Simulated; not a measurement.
The reference is HgS (space group P3_221, No. 154; a = 4.139 Å, c = 9.408 Å; made of chains). Axes: x lies along a and z along c of the hexagonal cell.

Computed with PBEsol/PAW, no spin-orbit coupling.

For the base:

| Property | Result |
|---|---|
| Band gap | 1.23 eV |
| Gap character | indirect, k = (0, 0.111, 1/4) in the run's primitive reciprocal basis → Γ |
| Pressure | 0.00 GPa |

One thing is altered: compressive biaxial strain of 1.73 % in the plane normal to [001], as in epitaxy on a mismatched substrate; the out-of-plane cell vector and the atoms relax.

**Question.** What does the calculation give for the ratio −ε⊥/ε∥ after the change?

**Answer.** The ratio −ε⊥/ε∥ comes out as 0.64.

**Question.** What does the calculation give for the band gap after the change?

**Answer.** The band gap decreases by 0.13 eV, from 1.23 eV to 1.10 eV.

**Question.** Predict the new gap character.

**Answer.** The gap character becomes indirect, Γ–A (67 % along) → Γ (base: indirect, k = (0, 0.111, 1/4) in the run's primitive reciprocal basis → Γ). The valence-band top is flat and was sought only on a 9 × 9 × 4 mesh and along symmetry lines, so its exact place, and whether it truly moves onto the Γ–A line, is uncertain; the gap is indirect in both cells.

**Question.** Predict the new pressure.

**Answer.** The pressure (mean of the normal stresses, compression positive) goes from zero to 0.47 GPa.

Spin-orbit coupling, missing from the scalar runs, can matter with Hg. Whether these cells are dynamically stable was not tested. No dispersion term is included in the PBEsol runs.
